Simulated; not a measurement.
Name crystals whose band gap lies between 2 and 3.1 eV and whose electron conductivity mass lies between 0.25 and 0.39 mₑ, by r2SCAN, rigid bands run with an electronic-structure code.

Many crystals can fit; among those computed here:
- MgSe (Fm-3m): 2.50 eV, 0.31 mₑ
- Rb2S (Fm-3m): 2.44 eV, 0.37 mₑ
- 4H-SiC (P6_3mc): 2.60 eV, 0.36 mₑ

Masses are for dilute carriers at 300 K, harmonic means over directions unless an axis is named. Spin-orbit coupling is left out.

Formula and space group known from diffraction (Crystallography Open Database), not checked to be the room-temperature form: Rb2S (Fm-3m).
